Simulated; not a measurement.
Arrangements of (Ru,Os) (hexagonal close-packed start, 16 atoms, Ru 0.500, Os 0.500; order 0 is random, negative favours unlike neighbours; against end members of that type):

A. Cm cell, first-shell order 0.00, second-shell order -0.50
B. Cc cell, first-shell order 0.00, second-shell order 0.00
C. Cm cell, first-shell order -0.21, second-shell order 0.17

Level of theory: r2SCAN (plane waves to 500 eV, PAW). No spin–orbit coupling; the runs are not spin-polarised.

Question: Order them by mixing enthalpy, lowest first.

Answer: C (-12 meV/site), A (-9 meV/site), B (-6 meV/site)
